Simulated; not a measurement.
Consider Ta in the bcc (W type) structure (space group Im-3m, No. 229; a = 3.320 Å).

(Cell as relaxed with PBE.)

Levels (PAW): PBE (420 eV, spin-orbit coupling left out); r2SCAN (500 eV, scalar-relativistic without spin-orbit coupling).

Each level relaxes its own structure.

```csv
base,PBE,r2SCAN
volume per atom,18.29 Å³,18.05 Å³
lattice parameter a,6.273 bohr,6.245 bohr
band gap,zero,zero
```

One thing is altered: full substitution Ta → Hf; the structure is relaxed again.

```csv
quantity,PBE,r2SCAN
shortest interatomic distance,5.803 bohr,[?]
band gap,zero,[?]
```

Problem. Predict the r2SCAN column.

Solution. 
- shortest interatomic distance, r2SCAN: 5.792 bohr
- band gap, r2SCAN: zero

PBE's shortest interatomic distance lies 0.0117 bohr above r2SCAN's (0.2 %); the two agree on the band gap. Neither level is exact; r2SCAN is the comparison here, not a measurement.

No phonon test of stability was made. All final runs are without spin polarisation. This is not the structure that Hf has at room temperature and ambient pressure.
